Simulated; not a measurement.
System: O vacancy in LiTaO3 (R3c) (charge state +2). Method: PBE, PAW (plane waves to 420 eV).

120-site cell at the relaxed PBE lattice, the Γ point alone, smearing 0.01 eV, spin-restricted, no finite-size correction. Static, classical nuclei. Spin-orbit coupling is left out. The charge state is imposed; whether it is stable for some Fermi level was not computed. Forms of the defect that were not tried may lie lower.

Image 2 of the converged band (a nearby O atom hops onto the vacant site), 0.54 eV above the start, with the true forces in eV/Å:

```xyz
119
Lattice="10.383 0.000 0.000 -5.191 8.992 0.000 0.000 0.000 13.922" Properties=species:S:1:pos:R:3:forces:R:3 pbc="T T T"
Li     0.120    -0.117     3.933   -0.0487   -0.0816    0.0682
Li    -2.616     4.512     4.000   -0.0087    0.0127   -0.0057
Li     5.508    -0.021     4.091    0.0016   -0.0184   -0.0149
Li     2.568     4.484     3.912   -0.0178   -0.0211    0.0055
Li     2.562     1.468     1.470    0.0473   -0.0076   -0.0234
Li     0.002     6.227     1.655   -0.0236    0.0265   -0.0054
Li     7.771     1.463     1.671   -0.0002    0.0015   -0.0081
Li     5.086     5.929     1.651    0.0468    0.0237    0.0036
Ta     2.663     1.497     4.757    0.0822   -0.0636   -0.0244
Ta    -0.003     6.001     4.640   -0.0068    0.0115   -0.0033
Ta     7.872     1.494     4.662    0.0044   -0.0022   -0.0135
Ta     5.172     5.960     4.674   -0.0042   -0.0175    0.0032
Ta    -0.172     3.274     2.048   -0.0348    0.0456   -0.0355
Ta    -2.780     7.425     2.194   -0.0148    0.1837    0.0914
Ta     5.195     2.977     2.380   -0.0045    0.0042   -0.0316
Ta     2.629     7.488     2.340    0.0071   -0.0085   -0.0116
O     -1.613     6.356     3.286   -0.0181    0.0701    0.0224
O      6.274     1.669     3.278   -0.0214    0.0014    0.0010
O      3.601     6.138     3.279   -0.0274   -0.0183    0.0102
O      3.588     2.780     3.373   -0.0514   -0.0155   -0.0578
O      0.960     7.272     3.275   -0.0034    0.0022   -0.0006
O      8.834     2.738     3.267   -0.0174    0.0075    0.0004
O      6.046     7.200     3.263   -0.0652   -0.0532   -0.0187
O      2.179     0.531     3.156    0.4360   -0.4595   -0.0629
O      0.610     4.533     3.267   -0.0234    0.0095   -0.0005
O      8.469     0.027     3.284   -0.0003   -0.0023    0.0013
O      5.848     4.527     3.290   -0.0154   -0.0306    0.0076
O     -0.566     1.545     1.031    0.0073    0.0035    0.0245
O     -3.304     6.022     0.977    0.0550    0.0867    0.0301
O      4.552     1.570     0.978    0.0125    0.0212   -0.0085
O      1.951     6.039     0.962   -0.0087    0.0028    0.0003
O      1.580     3.159     1.054    0.0066   -0.0018    0.0337
O     -1.063     7.797     1.083    0.0005    0.0128    0.0005
O      6.790     3.176     0.963   -0.0115    0.0243    0.0246
O      4.159     7.664     0.943   -0.0114   -0.0014    0.0112
O     -1.010     4.478     0.948   -0.0030    0.0397   -0.0167
O     -3.545     8.708     0.786    0.0023   -0.0006   -0.0491
O      4.224     4.248     0.977   -0.0006    0.0087    0.0125
O      1.650     8.768     0.971    0.0008    0.0051    0.0034
Li     2.584     1.476     8.585    0.0013   -0.0009   -0.0018
Li    -0.023     5.968     8.601    0.0016   -0.0130    0.0022
Li     7.787     1.504     8.508    0.0004   -0.0022    0.0213
Li     5.188     5.969     8.516   -0.0077   -0.0008   -0.0019
Li    -0.031     3.020     6.255    0.0248   -0.0063   -0.0182
Li    -2.580     7.461     6.272   -0.0048    0.0001    0.0056
Li     5.240     2.989     6.239    0.0063    0.0096    0.0269
Li     2.630     7.496     6.220    0.0036   -0.0089    0.0041
Ta    -0.005     2.992     9.292   -0.0011   -0.0100   -0.0016
Ta    -2.609     7.474     9.302   -0.0056   -0.0055   -0.0004
Ta     5.155     2.992     9.267    0.0049    0.0022    0.0048
Ta     2.561     7.476     9.275    0.0215   -0.0089    0.0260
Ta     0.020    -0.014     7.003   -0.0081   -0.0042    0.0044
Ta    -2.598     4.493     6.972    0.0023    0.0159    0.0075
Ta     5.207    -0.033     6.999    0.0302   -0.0306    0.0271
Ta     2.572     4.495     6.964   -0.0121   -0.0359   -0.0064
O     -1.578     3.173     7.916    0.0004   -0.0087   -0.0021
O     -4.177     7.643     7.952    0.0018    0.0093   -0.0154
O      3.590     3.143     7.887   -0.0025   -0.0048    0.0014
O      1.024     7.634     7.925   -0.0119   -0.0097    0.0052
O      0.927     4.263     7.918   -0.0104   -0.0126   -0.0193
O     -1.627     8.755     7.934   -0.0039    0.0025   -0.0043
O      6.125     4.257     7.904   -0.0065   -0.0026   -0.0017
O      3.535     8.755     7.929   -0.0061   -0.0024   -0.0109
O      0.624     1.524     7.972   -0.0016   -0.0069   -0.0040
O     -1.962     6.029     7.926   -0.0016    0.0011    0.0019
O      5.821     1.539     7.899    0.0031   -0.0059    0.0087
O      3.215     6.010     7.933   -0.0175    0.0006   -0.0023
O      1.856     3.033     5.537    0.0385   -0.0635   -0.0567
O     -0.605     7.550     5.598    0.0072    0.0201   -0.0009
O      7.199     3.031     5.585   -0.0059    0.0035   -0.0010
O      4.586     7.526     5.613   -0.0045    0.0020   -0.0040
O      1.652     0.184     5.737   -0.0221    0.0103   -0.0407
O     -1.043     4.696     5.570   -0.0075    0.0078   -0.0054
O      6.834     0.177     5.606   -0.0092    0.0035    0.0088
O      4.144     4.640     5.606   -0.0028   -0.0203   -0.0092
O      4.344     1.201     5.521    0.0057    0.0420    0.0323
O      1.641     5.768     5.597   -0.0100   -0.0049   -0.0120
O      9.529     1.272     5.585    0.0000   -0.0038   -0.0101
O      6.835     5.755     5.602   -0.0117   -0.0032   -0.0043
Li     0.004     2.969    12.711   -0.0305    0.0127   -0.0326
Li    -2.657     7.553    13.037   -0.0160    0.0069    0.0656
Li     5.081     2.954    13.255    0.0024   -0.0064   -0.0054
Li     2.552     7.483    13.249   -0.0008    0.0027   -0.0014
Li     0.007     0.028    10.854   -0.0051    0.0027    0.0018
Li    -2.602     4.485    10.669    0.0052    0.0004    0.0308
Li     5.135    -0.018    10.904    0.0118    0.0089    0.0040
Li     2.555     4.489    10.896   -0.0012   -0.0036   -0.0005
Ta    -0.052     0.006    13.889   -0.0272    0.0285   -0.0237
Ta    -2.758     4.446    13.753   -0.0370    0.1095    0.0756
Ta     5.189     0.020    13.965    0.0069    0.0007   -0.0030
Ta     2.583     4.498    13.950   -0.0097   -0.0094    0.0047
Ta     2.598     1.491    11.605   -0.0095   -0.0024    0.0022
Ta    -0.032     6.002    11.640   -0.0108   -0.0043   -0.0058
Ta     7.722     1.469    11.569    0.0054    0.0492    0.0283
Ta     5.109     6.033    11.548   -0.0044   -0.0042    0.0075
O      3.618     0.185    12.563   -0.0052    0.0004    0.0006
O      0.986     4.663    12.582    0.0007   -0.0015    0.0109
O      8.767     0.194    12.567   -0.0063    0.0053   -0.0019
O      6.128     4.645    12.558   -0.0257    0.0168   -0.0005
O      0.914     1.256    12.517   -0.0130    0.0118   -0.0124
O     -1.703     5.799    12.568   -0.0070    0.0038   -0.0166
O      6.108     1.292    12.573   -0.0060    0.0031   -0.0112
O      3.511     5.745    12.565   -0.0096    0.0020    0.0014
O      3.186     3.027    12.590   -0.0092    0.0009    0.0056
O      0.597     7.530    12.612    0.0051    0.0088   -0.0003
O      8.411     3.045    12.564   -0.0374    0.0289    0.0203
O      5.770     7.527    12.519   -0.0174    0.0091   -0.0156
O      1.964     0.031    10.242   -0.0005   -0.0008   -0.0048
O     -0.639     4.535    10.260    0.0041    0.0039   -0.0010
O      7.126     0.034    10.250    0.0068    0.0100    0.0006
O      4.527     4.537    10.211   -0.0056    0.0003   -0.0059
O      4.149     1.673    10.230    0.0003    0.0041    0.0005
O      1.562     6.184    10.267    0.0046    0.0020    0.0012
O      9.342     1.694    10.264    0.0048    0.0151    0.0048
O      6.759     6.150    10.254    0.0000    0.0027   -0.0036
O      1.634     2.781    10.265    0.0018    0.0047   -0.0024
O     -0.952     7.257    10.257    0.0068    0.0061   -0.0040
O      6.814     2.769    10.231   -0.0120    0.0081   -0.0112
O      4.233     7.272    10.232   -0.0057    0.0074   -0.0192
```
